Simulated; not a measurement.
Start from MoS2 in the 3R-MoS2 type structure (space group R3m, No. 160; layered, stacked along the Cartesian z axis).

```yaml
crystal:
  lattice:
    - [1.57661, 0.91026, 5.99789]
    - [-1.57661, 0.91026, 5.99789]
    - [0.00000, -1.82051, 5.99789]
  atoms:
    - { symbol: Mo, position: [0.00002, 0.00002, 0.00002] }
    - { symbol: S, position: [0.75353, 0.75353, 0.75353] }
    - { symbol: S, position: [0.57975, 0.57975, 0.57975] }
```

Cartesian axes are those of the cell as printed.

(Cell as relaxed with PBE-D3(BJ).)

Levels (PAW, earlier PAW set): PBE-D3(BJ) (420 eV, without spin-orbit coupling); r2SCAN+rVV10 (500 eV, no spin-orbit coupling).

Each level relaxes its own structure.

```csv
base,PBE-D3(BJ),r2SCAN+rVV10
volume per atom,17.22 Å³,18.03 Å³
lattice parameter a,3.153 Å,3.175 Å
band gap,0.77 eV,1.02 eV
```

Perturbation: the cell is stretched by 0.25 % along x with no lateral relaxation; the atoms relax in the strained cell.

```csv
quantity,PBE-D3(BJ),r2SCAN+rVV10
"stress (xx, yy, zz, yz, xz, xy; compression positive)","(-0.58, -0.14, -0.04, -0.01, 0.00, 0.00) GPa","(-0.58, -0.15, -0.03, -0.01, 0.00, 0.00) GPa"
shift of the gap caused by the change,0.00 eV,-0.03 eV
smallest direct gap,1.75 eV,1.78 eV
band gap,0.77 eV,1.00 eV
```

PBE-D3(BJ)'s shift of the gap caused by the change lies 0.03 eV above r2SCAN+rVV10's; PBE-D3(BJ)'s smallest direct gap lies 0.03 eV below r2SCAN+rVV10's; PBE-D3(BJ)'s band gap lies 0.23 eV below r2SCAN+rVV10's. Neither level is exact; r2SCAN+rVV10 is the comparison here, not a measurement.

No phonon test of stability was made.
